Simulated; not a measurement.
## NiGe (0 1 0) on Si0.75Ge0.25, ordered (0 0 1), P on 2 of 2 substrate sites at each interface (film strained to the substrate, faces as cut)

A periodic stack without vacuum, NiGe (0 1 0) on Si0.75Ge0.25, ordered (0 0 1), P on 2 of 2 substrate sites at each interface (film strained to the substrate, faces as cut): substrate slab Ge5Si13P4, film Ni12Ge12, surface cells [[0, -1], [1, 0]] and [[1, 0], [0, 1]], film strained by -5.3 and +2.6 %, faces Si/Si and GeNi/GeNi as cut (like faces can put a slab off its formula).

The start was prepared with a machine-learned potential, and the result is one local minimum, with the in-plane cell held and forces under 0.04 eV/Å; the film can end far from its bulk form.

Computed with PBE (plane waves to 420 eV, PAW). No spin–orbit coupling; the runs are not spin-polarised; PBE gaps are too small against experiment. Its k-point mesh 5×5×1, Fermi–Dirac width 0.05 eV.

* **interface area**: 30.6 Å²
* **period**: 25.87 Å
* **gaps between the outermost planes at the two interfaces**: 1.38 and 1.48 Å
* **Ni–P contacts across the interfaces within 1.22 times the sum of covalent radii**: 5, mean 2.24 Å
* **Ge–P contacts across the interfaces within 1.22 times the sum of covalent radii**: 3, mean 2.46 Å
* **Ge–Ni contacts across the interfaces within 1.22 times the sum of covalent radii**: 1, mean 2.66 Å
* **hole barrier (PBE)**: 0.33 eV
* **electron barrier (PBE)**: 0.06 eV

```
CELL_PARAMETERS angstrom
      5.53122    -0.00052     0.12420
     -0.00057     5.53256     0.04939
     -0.79043    -1.60870    25.85042
ATOMIC_POSITIONS crystal
  Ge 0.10068 0.06694 0.18690
  Si 0.60160 0.56767 0.19047
  P  0.96721 0.22242 0.03745
  P  0.29355 0.77295 0.03432
  Ge 0.59283 0.04550 0.07552
  Si 0.08678 0.54301 0.08838
  Si 0.35872 0.31248 0.13545
  Si 0.82883 0.80574 0.13525
  Ge 0.10559 0.12506 0.40114
  Si 0.61198 0.61692 0.40373
  Si 0.85876 0.33640 0.24241
  Si 0.34693 0.82405 0.24189
  Ge 0.60380 0.09213 0.29480
  Si 0.10551 0.59554 0.29633
  Si 0.36065 0.36479 0.34883
  Si 0.85348 0.85007 0.34918
  Si 0.86476 0.38609 0.45816
  Si 0.35281 0.87780 0.45336
  Ge 0.60889 0.12931 0.50897
  Si 0.12364 0.65042 0.50942
  P  0.38920 0.43629 0.55877
  P  0.84928 0.86813 0.56274
  Ni 0.15341 0.14243 0.69763
  Ni 0.18602 0.49266 0.62993
  Ni 0.65553 0.62154 0.61611
  Ni 0.65184 0.01343 0.69206
  Ge 0.97276 0.73323 0.69161
  Ge 0.33523 0.92785 0.62424
  Ge 0.87068 0.21869 0.62651
  Ge 0.47995 0.42586 0.69407
  Ni 0.16510 0.17453 0.83077
  Ni 0.17325 0.53098 0.76302
  Ni 0.68016 0.65930 0.76200
  Ni 0.65615 0.04689 0.83114
  Ge 0.97900 0.76937 0.83102
  Ge 0.35690 0.93557 0.76226
  Ge 0.85300 0.24684 0.76315
  Ge 0.48414 0.46083 0.83036
  Ni 0.15013 0.21859 0.96167
  Ni 0.18452 0.56397 0.89634
  Ni 0.67593 0.69213 0.90196
  Ni 0.68872 0.12045 0.97706
  Ge 0.99495 0.80036 0.96420
  Ge 0.36822 0.97917 0.90203
  Ge 0.85558 0.28671 0.89798
  Ge 0.47091 0.49229 0.96959
```
